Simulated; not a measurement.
Start of a relaxation of (InSb)6/(CdTe)2 zinc blende (110) superlattice on InSb (the substrate's cell is 0.3 % off cubic on its mesh, so the two in-plane strains differ):

```yaml
crystal:
  lattice:
    - [4.69647, 0.00000, 0.00000]
    - [0.00000, 6.62475, 0.00000]
    - [0.00000, 0.00000, 18.77384]
  atoms:
    - { symbol: In, position: [0.00000, 0.00000, 0.00000] }
    - { symbol: Sb, position: [0.50000, 0.25000, 0.00000] }
    - { symbol: In, position: [0.50000, 0.50000, 0.12508] }
    - { symbol: Sb, position: [0.00000, 0.75000, 0.12508] }
    - { symbol: In, position: [0.00000, 0.00000, 0.25016] }
    - { symbol: Sb, position: [0.50000, 0.25000, 0.25016] }
    - { symbol: In, position: [0.50000, 0.50000, 0.37524] }
    - { symbol: Sb, position: [0.00000, 0.75000, 0.37524] }
    - { symbol: In, position: [0.00000, 0.00000, 0.50032] }
    - { symbol: Sb, position: [0.50000, 0.25000, 0.50032] }
    - { symbol: In, position: [0.50000, 0.50000, 0.62540] }
    - { symbol: Sb, position: [0.00000, 0.75000, 0.62540] }
    - { symbol: Cd, position: [0.00000, 0.00000, 0.75032] }
    - { symbol: Te, position: [0.50000, 0.25000, 0.75032] }
    - { symbol: Cd, position: [0.50000, 0.50000, 0.87508] }
    - { symbol: Te, position: [0.00000, 0.75000, 0.87508] }
```

The numbers are results of PBE (plane waves to 420 eV, PAW), not measurements. Scalar-relativistic, without spin–orbit coupling. Its k-point mesh 7×5×2, Fermi–Dirac width 0.01 eV.

Held fixed: cell quantities a, b, angles; free forces relaxed under 0.02 eV/Å.

Question: What does it relax into, and how much energy is released?

Answer: The energy falls by 0.060 eV, and the end has space group Pmn2_1, which the start had and the run cannot lower.

```yaml
crystal:
  lattice:
    - [4.69647, 0.00000, 0.00000]
    - [0.00000, 6.62475, 0.00000]
    - [0.00000, 0.00000, 18.78085]
  atoms:
    - { symbol: In, position: [0.00000, 0.00592, 0.00470] }
    - { symbol: Sb, position: [0.50000, 0.25132, 0.99788] }
    - { symbol: In, position: [0.50000, 0.49022, 0.12469] }
    - { symbol: Sb, position: [0.00000, 0.74087, 0.12534] }
    - { symbol: In, position: [0.00000, 0.99302, 0.24988] }
    - { symbol: Sb, position: [0.50000, 0.24355, 0.25046] }
    - { symbol: In, position: [0.50000, 0.49302, 0.37552] }
    - { symbol: Sb, position: [0.00000, 0.74355, 0.37495] }
    - { symbol: In, position: [0.00000, 0.99022, 0.50071] }
    - { symbol: Sb, position: [0.50000, 0.24087, 0.50006] }
    - { symbol: In, position: [0.50000, 0.50592, 0.62070] }
    - { symbol: Sb, position: [0.00000, 0.75132, 0.62752] }
    - { symbol: Cd, position: [0.00000, 0.00997, 0.74733] }
    - { symbol: Te, position: [0.50000, 0.26513, 0.75028] }
    - { symbol: Cd, position: [0.50000, 0.50997, 0.87808] }
    - { symbol: Te, position: [0.00000, 0.76513, 0.87512] }
```
